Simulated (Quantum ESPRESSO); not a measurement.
Output of a Quantum ESPRESSO run (abridged):

```
     Message from routine setup:
     using ibrav=0 with symmetry is DISCOURAGED, use correct ibrav instead
     G-vector sticks info
     --------------------
     sticks:   dense  smooth     PW     G-vecs:    dense   smooth      PW
     Sum        2093    1049    301                72455    25677    3959

     bravais-lattice index     =            0
     lattice parameter (alat)  =       9.0828  a.u.
     unit-cell volume          =     749.2968 (a.u.)^3
     number of atoms/cell      =            8
     number of atomic types    =            2
     number of electrons       =        92.00
     number of Kohn-Sham states=           55
     kinetic-energy cutoff     =      40.0000  Ry
     charge density cutoff     =     320.0000  Ry
     scf convergence threshold =      1.0E-10
     mixing beta               =       0.3000
     number of iterations used =            8  plain     mixing
     Exchange-correlation= SLA  PW   PSX  PSC
                           (   1   4  10   8   0   0   0)

     crystal axes: (cart. coord. in units of alat)
               a(1) = (   1.000000   0.000000   0.000000 )
               a(2) = (   0.000000   1.000000   0.000000 )
               a(3) = (   0.000000   0.000000   1.000000 )

     reciprocal axes: (cart. coord. in units 2 pi/alat)
               b(1) = (  1.000000  0.000000  0.000000 )
               b(2) = (  0.000000  1.000000  0.000000 )
               b(3) = (  0.000000  0.000000  1.000000 )

     ./be_pbesol_v1.4.uspp.F.UPF
     Pseudo is Ultrasoft, Zval =  4.0
     Using radial grid of  769 points,  6 beta functions with:
     Q(r) pseudized with 10 coefficients,  rinner =    1.000   1.000   1.000
                                                       1.000   1.000

     ./mo_pbesol_v1.uspp.F.UPF
     Pseudo is Ultrasoft + core correction, Zval = 14.0
     Using radial grid of  889 points,  6 beta functions with:
     Q(r) pseudized with  6 coefficients,  rinner =    1.000   1.000   1.000
                                                       1.000   1.000

     atomic species   valence    mass     pseudopotential
     Be                4.00     9.01220     Be( 1.00)
     Mo               14.00    95.95000     Mo( 1.00)

     48 Sym. Ops., with inversion, found (24 have fractional translation)

   Cartesian axes

     site n.     atom                  positions (alat units)
         1        Be     tau(   1) = (   0.0000000   0.0000000   0.0000000  )
         2        Be     tau(   2) = (   0.5000000   0.5000000   0.5000000  )
         3        Mo     tau(   3) = (   0.2500000   0.0000000   0.5000000  )
         4        Mo     tau(   4) = (   0.7500000   0.0000000   0.5000000  )
         5        Mo     tau(   5) = (   0.5000000   0.7500000   0.0000000  )
         6        Mo     tau(   6) = (   0.5000000   0.2500000   0.0000000  )
         7        Mo     tau(   7) = (   0.0000000   0.5000000   0.7500000  )
         8        Mo     tau(   8) = (   0.0000000   0.5000000   0.2500000  )

     number of k points=    20  Gaussian smearing, width (Ry)=  0.0073
                       cart. coord. in units 2pi/alat
        k(    1) = (   0.0000000   0.0000000   0.0000000), wk =   0.0058309
        k(    2) = (   0.0000000   0.0000000   0.1428571), wk =   0.0349854
        k(    3) = (   0.0000000   0.0000000   0.2857143), wk =   0.0349854
   [... 17 lines left out ...]

     Dense  grid:    72455 G-vectors     FFT dimensions: (  54,  54,  54)

     Smooth grid:    25677 G-vectors     FFT dimensions: (  40,  40,  40)

     Initial potential from superposition of free atoms

     starting charge      91.9939, renormalised to      92.0000

     Self-consistent Calculation

     iteration #  1     ecut=    40.00 Ry     beta= 0.30
     Davidson diagonalization with overlap
     ethr =  1.00E-02,  avg # of iterations =  1.9

     Threshold (ethr) on eigenvalues was too large:
     Diagonalizing with lowered threshold

     Davidson diagonalization with overlap
     ethr =  2.15E-04,  avg # of iterations =  2.0

     total energy              =    -892.24423730 Ry
     estimated scf accuracy    <       0.21264057 Ry

     iteration #  2     ecut=    40.00 Ry     beta= 0.30
     Davidson diagonalization with overlap
     ethr =  2.31E-04,  avg # of iterations =  2.0

     total energy              =    -892.23140314 Ry
     estimated scf accuracy    <       0.05391939 Ry

     iteration #  3     ecut=    40.00 Ry     beta= 0.30
     Davidson diagonalization with overlap
     ethr =  5.86E-05,  avg # of iterations =  3.5

     total energy              =    -892.24038380 Ry
     estimated scf accuracy    <       0.00623494 Ry

   [... 14 blocks of this kind left out ...]

     iteration # 18     ecut=    40.00 Ry     beta= 0.30
     Davidson diagonalization with overlap
     ethr =  2.72E-13,  avg # of iterations =  2.9

     total energy              =    -892.24226358 Ry
     estimated scf accuracy    <          1.5E-10 Ry

     iteration # 19     ecut=    40.00 Ry     beta= 0.30
     Davidson diagonalization with overlap
     ethr =  1.62E-13,  avg # of iterations =  2.0

     End of self-consistent calculation

          k = 0.0000 0.0000 0.0000 (  3191 PWs)   bands (ev):

   -79.5242 -79.5236 -42.1645 -42.0240 -42.0240 -41.6316 -41.6316 -41.6316
   -17.5952 -17.5952 -17.3534 -16.3891 -16.3891 -16.3891 -15.8154 -15.8154
   -15.8154 -15.7793 -15.7793 -15.7793 -15.6354 -15.6354 -15.6354 -14.8577
   -14.8577 -14.8577  11.2330  13.8303  14.0748  14.0748  14.0748  14.4808
    14.4808  14.8208  15.1186  15.1186  15.1186  16.2565  17.1744  17.1744
    17.1744  17.3318  17.3318  17.3318  17.7410  17.7410  20.7055  20.7055
    20.7055  21.7954  21.7955  22.2212  22.2216  22.2263  22.2470

          k = 0.0000 0.0000 0.1429 (  3198 PWs)   bands (ev):

   -79.5240 -79.5238 -42.1535 -42.0293 -42.0096 -41.6537 -41.6316 -41.6316
   -17.5905 -17.5361 -17.3064 -16.3855 -16.3855 -16.3543 -15.8591 -15.8591
   -15.8072 -15.8065 -15.7287 -15.7287 -15.6461 -15.6461 -15.6444 -15.0042
   -14.8581 -14.8581  11.4027  13.4287  14.1662  14.1662  14.3962  14.4446
    14.7291  15.0086  15.1731  15.2171  15.2171  16.3302  16.6594  16.6908
    16.6908  17.3156  17.7931  17.7931  17.8969  17.9049  20.5260  20.6150
    20.6150  21.4667  21.5689  22.0398  22.0398  22.1801  22.1801

   [... 18 blocks of this kind left out ...]

     the Fermi energy is    18.4500 ev

!    total energy              =    -892.24226358 Ry
     estimated scf accuracy    <          5.2E-11 Ry
     smearing contrib. (-TS)   =      -0.00222745 Ry
     internal energy E=F+TS    =    -892.24003613 Ry

     The total energy is F=E-TS. E is the sum of the following terms:
     one-electron contribution =    -178.50947456 Ry
     hartree contribution      =     131.51919528 Ry
     xc contribution           =    -125.43984538 Ry
     ewald contribution        =    -719.80991147 Ry

     convergence has been achieved in  19 iterations

     Forces acting on atoms (cartesian axes, Ry/au):

     atom    1 type  1   force =     0.00000000    0.00000000    0.00000000
   [... zero for the other atoms too ...]

     Total force =     0.000000     Total SCF correction =     0.000000

          total   stress  (Ry/bohr**3)                   (kbar)     P=      -23.71
  -0.00016117   0.00000000   0.00000000          -23.71        0.00        0.00
   0.00000000  -0.00016117   0.00000000            0.00      -23.71        0.00
   0.00000000   0.00000000  -0.00016117            0.00        0.00      -23.71

   JOB DONE.
```

Reconstruct the input of this run.

Other spellings and defaults could give the same log, and not every line can be read from it. The input that was run (DFT, PBEsol, plane waves, GBRV 1.5 ultrasoft (PBESOL) pseudopotentials):

```fortran
&CONTROL
  calculation = 'scf'
  prefix = 'scf'
  outdir = './tmp/'
  pseudo_dir = './'
  tprnfor = .true.
  tstress = .true.
/
&SYSTEM
  ibrav = 0
  nat = 8
  ntyp = 2
  ecutwfc = 40
  ecutrho = 320
  occupations = 'smearing'
  smearing = 'gauss'
  degauss = 0.0073499
/
&ELECTRONS
  conv_thr = 1e-10
  mixing_beta = 0.3
/
ATOMIC_SPECIES
Be     9.0122  be_pbesol_v1.4.uspp.F.UPF
Mo    95.9500  mo_pbesol_v1.uspp.F.UPF
ATOMIC_POSITIONS {angstrom}
Be    0.000000000    0.000000000    0.000000000
Be    2.403195500    2.403195500    2.403195500
Mo    1.201597750    0.000000000    2.403195500
Mo    3.604793250    0.000000000    2.403195500
Mo    2.403195500    3.604793250    0.000000000
Mo    2.403195500    1.201597750    0.000000000
Mo    0.000000000    2.403195500    3.604793250
Mo    0.000000000    2.403195500    1.201597750
K_POINTS {automatic}
7 7 7  0 0 0
CELL_PARAMETERS {angstrom}
   4.806391000     0.000000000     0.000000000
   0.000000000     4.806391000     0.000000000
   0.000000000     0.000000000     4.806391000
```

The starting cell comes from a database of computed structures (which also holds hypothetical and non-ambient phases and stackings), without a prior relaxation at this level. Its lattice was rescaled by a random factor within 2.5 % of one. Spin polarisation is off.
